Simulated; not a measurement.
The parent structure is Mg$_{2}$Ge in the anti-fluorite structure (space group Fm-3m, No. 225).

```yaml
crystal:
  lattice:
    - [0.00000, 3.21062, 3.21062]
    - [3.21062, 0.00000, 3.21062]
    - [3.21062, 3.21062, 0.00000]
  atoms:
    - { symbol: Mg, position: [0.25000, 0.25000, 0.25000] }
    - { symbol: Mg, position: [0.75000, 0.75000, 0.75000] }
    - { symbol: Ge, position: [0.00000, 0.00000, 0.00000] }
```

Cartesian axes are those of the cell as printed.

All numbers come from PBE, scalar-relativistic without spin-orbit coupling.

Strains are applied to the cell and any free atomic positions relax.

One change was made to it. Results:

```tsv
quantity	base	after
pressure (mean of the normal stresses, compression positive)	0.0 kbar	0.1 kbar
energy relative to the base (free energy F)	0 meV/atom	+0.8 meV/atom
```

Question: Name the change that was made.
A) tensor shear ε_xy = +2.00 %
B) tensor shear ε_xy = +0.86 %
C) tensor shear ε_xy = +1.71 %
D) tensor shear ε_xy = +1.43 %

Answer: B, tensor shear ε_xy = +0.86 %. For comparison, the energy relative to the base in the other runs: tensor shear ε_xy = +2.00 % gives +4.5 meV/atom; tensor shear ε_xy = +1.43 % gives +2.3 meV/atom; tensor shear ε_xy = +1.71 % gives +3.3 meV/atom.

The mesh was chosen for an insulator and is coarse for the gapless case. No phonon test of stability was made. The final runs are not spin-polarised.
